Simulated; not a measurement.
Given:

```yaml
crystal:
  lattice:
    - [0.00000, 2.73229, 2.73229]
    - [2.73229, 0.00000, 2.73229]
    - [2.73229, 2.73229, 0.00000]
  atoms:
    - { symbol: Ge, position: [0.00000, 0.00000, 0.00000] }
    - { symbol: Ge, position: [0.25000, 0.25000, 0.25000] }
```

Computed with PBEsol, finite-displacement electron-phonon coupling, linearised Boltzmann equation (plane waves, PAW, scalar-relativistic). Condition of this run: hydrostatic pressure 10 GPa (the target of the relaxation). How the cell was made: relaxed with this functional, without spin-orbit coupling, then loaded as said.

What phonon-limited electron drift mobility does this give at 300 K?

1130 cm²/(V·s).

Scattering by harmonic phonons alone: no impurities, screening or carrier-carrier scattering, bands fixed at 0 K. From a coarser fine mesh the values given move by up to 5 %. The mesh was bound by memory.
